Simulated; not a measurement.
The reference is CdI$_{2}$ in the CdI2 type structure (space group P-3m1, No. 164; a = 4.242 Å, c = 6.825 Å; layered, stacked along the Cartesian z axis).

Method: DFT with PBE-D3(BJ), PAW potentials and a 420 eV plane-wave cutoff, spin-orbit coupling left out.

Free-standing slabs (3 atom(s) a layer) normal to the stacking axis with 15 Å of vacuum; in-plane cell relaxed.

One change was made to it. Results:

The excess energy per area of both faces (slab less bulk energy over the cell's area: twice a surface energy) amounts to 0.22 J/m²; the band gap grows by 0.146 eV, from 2.30 eV to 2.44 eV; the gap character comes out as indirect, from a point close to Γ on the Γ–M line to M.

Problem. What was done to the base?
(A) 1 layer
(B) 3 layers
(C) 2 layers

Solution. A, 1 layer. For comparison, the band gap in the other runs: 3 layers gives 2.34 eV; 2 layers gives 2.36 eV.

Slab and bulk use different k-meshes, which limits the precision of the excess energy. With I present, leaving out spin-orbit coupling can change the band edges. Whether these cells are dynamically stable was not tested.
